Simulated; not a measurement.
## Refining one setting for a (001) slab of GaAgS2 (cut from a parent of space group no. 122; 16 atoms in the cell)

```yaml
crystal:
  lattice:
    - [5.54826, 0.00000, 0.00000]
    - [0.00000, 5.54826, 0.00000]
    - [0.00000, 0.00000, 25.41280]
  atoms:
    - { symbol: Ga, position: [0.50000, 0.00000, 0.36771] }
    - { symbol: Ga, position: [0.50000, 0.50000, 0.68520] }
    - { symbol: Ga, position: [0.00000, 0.50000, 0.57937] }
    - { symbol: Ga, position: [0.00000, 0.00000, 0.47354] }
    - { symbol: Ag, position: [0.00000, 0.50000, 0.36771] }
    - { symbol: Ag, position: [0.00000, 0.00000, 0.68520] }
    - { symbol: Ag, position: [0.50000, 0.00000, 0.57937] }
    - { symbol: Ag, position: [0.50000, 0.50000, 0.47354] }
    - { symbol: S, position: [0.75000, 0.75740, 0.42063] }
    - { symbol: S, position: [0.25000, 0.24260, 0.42063] }
    - { symbol: S, position: [0.74260, 0.25000, 0.31480] }
    - { symbol: S, position: [0.25740, 0.75000, 0.31480] }
    - { symbol: S, position: [0.25000, 0.25740, 0.63228] }
    - { symbol: S, position: [0.75000, 0.74260, 0.63228] }
    - { symbol: S, position: [0.24260, 0.75000, 0.52646] }
    - { symbol: S, position: [0.75740, 0.25000, 0.52646] }
```

Method of the run: PBE, PAW files (plane waves).

The starting cell was generated: these elements placed on a structure prototype, without a prior relaxation; it need not be a known phase or ordering of this composition. The slab is cut from that crystal, and its faces are unrelaxed. Its lattice was rescaled in the plane by a random factor within 2.5 % of one. Spin polarisation is off, though cut faces can carry moments; the slab shows no gap. In the base run, forces exceed 1 eV/Å.

Held fixed: basis.ecutwfc = 30.9 Ry; hamiltonian.xc = pbe; hamiltonian.pseudopotentials = {kind: paw} (the program's default PAW files); scf.occupations.method = gaussian; scf.occupations.width = 0.0073 Ry; efield.axis = 3; efield.dipole_correction = true.

ΔF is the free energy per atom less that of the last row (12 12 1).

| kpoints.mp_grid.grid | ΔF (meV/atom) | largest force (eV/Å) | k-points | iterations |
|---|---|---|---|---|
| 1 1 1 | 102.1 | 1.383 | 1 | 21 |
| 2 2 1 | -0.46 | 1.293 | 4 | 18 |
| 3 3 1 | -0.20 | 1.374 | 5 | 17 |
| 4 4 1 | 0.05 | 1.381 | 10 | 17 |
| 5 5 1 | -0.36 | 1.368 | 13 | 16 |
| 6 6 1 | -0.07 | 1.368 | 20 | 17 |
| 7 7 1 | 0.00 | 1.369 | 25 | 17 |
| 8 8 1 | -0.01 | 1.369 | 34 | 17 |
| 10 10 1 | 0.00 | 1.370 | 52 | 17 |
| 12 12 1 | 0.00 | 1.370 | 74 | 22 |

Energy within 2 meV/atom of the last row: from kpoints.mp_grid.grid = 2 2 1 on; the one before it is off by 100 meV/atom.

Largest force within 0.01 eV/Å of the last row: from kpoints.mp_grid.grid = 5 5 1 on; the one before it is off by 0.012 eV/Å. The value it settles on is 1.370 eV/Å at this level of theory and with the other settings as held.

Keys are those of the program.
